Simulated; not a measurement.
Input:

```
CELL_PARAMETERS angstrom
      0.00000     2.87048     2.87048
      2.87048     0.00000     2.87048
      2.87048     2.87048     0.00000
ATOMIC_POSITIONS crystal
  Hg 0.00000 0.00000 0.00000
  S  0.25000 0.25000 0.25000
```

These are PBEsol, rigid bands (plane waves, PAW, scalar-relativistic) values and carry that method's errors. Condition of this run: hydrostatic pressure 5 GPa (the target of the relaxation). Geometry: cell and atoms relaxed with PBEsol, then loaded as said.

### Question
Is this a good metal at this level?

### Answer
No. No gap is resolved, and few carriers conduct, as in a semimetal or a zero-gap semiconductor. N(E_F) = 0.0086 states/eV a cell at 300 K and the Drude plasma energy along the best axis is 0.21 eV, against 9 to 13 eV for Cu, Ag and Al at such levels.

Spin-orbit coupling is left out; it can open or close a small gap.
